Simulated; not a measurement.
Periodic model of Si(100)-2x1:H with two OH, 5 layers (cell 7.7 x 15.3 Å; k mesh 2x1x1). Geometries come from PBE-D3(BJ) (plane waves to 420 eV, PAW). The slab states were run without spin polarisation. No spin-orbit coupling. Static barriers from climbing-image NEB or a saddle search; ends from one prepared geometry each; convergence with cell size not tested. The saddle order is not shown.

The reaction: H2O attacks the fragment of SnMe4 (once exchanged) and alkane forms, starting from the surface left by an earlier step (SnMe4 exchanges a ligand with a surface O-H group and alkane forms), after CH4 has left.

Problem. The k mesh is made denser (doubled along each surface axis, or two more points from three on) for single points on the same geometries. What does that buy, and at what cost?

Solution. The barrier goes from 1.50 eV to 1.50 eV and the reaction energy from -0.36 eV to -0.36 eV, for roughly 2.6 times the cost of a single point.

Here SnMe4 is tetramethyltin.
